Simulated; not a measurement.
A self-consistent single point of SnS (Cmcm, 4 atoms in the cell) with the unnamed code.

Level of theory: PBEsol, default PAW files made with PBE (plane waves; the unnamed code).

```xyz
4
Lattice="2.0258 -5.8421 0.0000 2.0258 5.8421 0.0000 0.0000 0.0000 4.0515" Properties=species:S:1:pos:R:3 pbc="T T T"
Sn     2.0258    -4.3439     3.0386
Sn     2.0258     4.3439     1.0129
S      2.0258    -1.7978     3.0386
S      2.0258     1.7978     1.0129
```

Reference input (self-consistent single point, DFT, PBE0, plane waves, default PAW files made with PBE): basis.ecutwfc = 420 eV; kpoints.mp_grid.grid = 5 5 4; kpoints.mp_grid.shift = 0.5 0.5 0.5; hamiltonian.xc = pbe0; hamiltonian.pseudopotentials = {kind: paw} (the program's default PAW files); scf.occupations.method = gaussian; scf.occupations.width = 0.01 eV. This run's input differs from it in these lines:

Unnamed-code input:
```diff
@@ -18,3 +18,3 @@
 hamiltonian:
-  xc: pbe0
+  xc: pbesol
   pseudopotentials:
```

The program printed (abridged):

```
SCF iter   1: F=—  HF=-13671.222006 eV  |F-HF|=—  |Δ(HF+E_count)|=         —  Δρ=5.00e-3  dr2=4.30e-2  ethr=1.77e-3  ⟨swp⟩=7.2  Hψ=2191  notcnv=0
all-band conjugate gradients solve this SCF's bands
preconditioner: auto → Resta (q_TF=auto, 2.358 Å⁻¹)
SCF iter   2: F=—  HF=-13671.208607 eV  |F-HF|=—  |Δ(HF+E_count)|=   1.34e-2  Δρ=1.57e-3  dr2=2.52e-3  ethr=1.08e-4  ⟨swp⟩=2.2  Hψ=716  notcnv=0
SCF iter   3: F=—  HF=-13671.207995 eV  |F-HF|=—  |Δ(HF+E_count)|=   6.12e-4  Δρ=5.46e-4  dr2=2.51e-4  ethr=6.29e-6  ⟨swp⟩=2.0  Hψ=864  notcnv=0
SCF iter   4: F=—  HF=-13671.208013 eV  |F-HF|=—  |Δ(HF+E_count)|=   1.80e-5  Δρ=1.82e-4  dr2=2.90e-5  ethr=6.29e-7  ⟨swp⟩=1.6  Hψ=511  notcnv=0
SCF iter   5: F=—  HF=-13671.208003 eV  |F-HF|=—  |Δ(HF+E_count)|=   1.03e-5  Δρ=2.39e-5  dr2=4.77e-7  ethr=7.25e-8  ⟨swp⟩=2.6  Hψ=714  notcnv=0
SCF iter   6: F=-13671.208003 eV  HF=-13671.208003 eV  |F-HF|=1.06e-9  |Δ(HF+E_count)|=   3.32e-7  Δρ=4.23e-6  dr2=2.49e-8  ethr=2.50e-10  ⟨swp⟩=5.8  Hψ=1977  notcnv=0
SCF 1 converged in 6 iterations: F = -13671.208003 eV  dr2 = 2.49e-8
Free energy (F): -13671.208003 eV
Internal energy: -13671.208003 eV  (E = F + TS)
E sigma→0 (E₀):  -13671.208003 eV
Fermi energy:    8.508387 eV
--- Forces (eV/Å), atoms counted from 1 ---
  atom   1  Sn     0.00000000    -0.31857274     0.00000000
  atom   2  Sn    -0.00000000     0.31857274    -0.00000000
  atom   3  S      0.00000000     0.24165370    -0.00000000
  atom   4  S     -0.00000000    -0.24165370     0.00000000
--- Stress (GPa, compression-positive) ---
       -0.333877      -0.000000       0.000000
       -0.000000       0.337918      -0.000000
        0.000000      -0.000000      -0.429017
  P = ⅓ Tr σ = -0.1417 GPa (-1.417 kbar)
  The stress holds the Pulay correction. Without it, at fixed plane waves, as pw.x and ABINIT print it: P = -0.1741 GPa
```

The run converged in 6 iterations. Against the reference run the pressure goes from 1.43 to -0.14 GPa, the largest force goes from 0.188 to 0.319 eV/Å and the gap on the mesh goes from 1.782 to 0.676 eV.

The starting cell comes from a database of computed structures (which also holds hypothetical and non-ambient phases and stackings), without a prior relaxation at this level. Its lattice was rescaled by a random factor within 2.5 % of one. The unnamed code's pressure includes its estimate of the finite-basis (Pulay) stress. The shifted mesh does not hold Γ, so a gap read on it misses any band edge there.
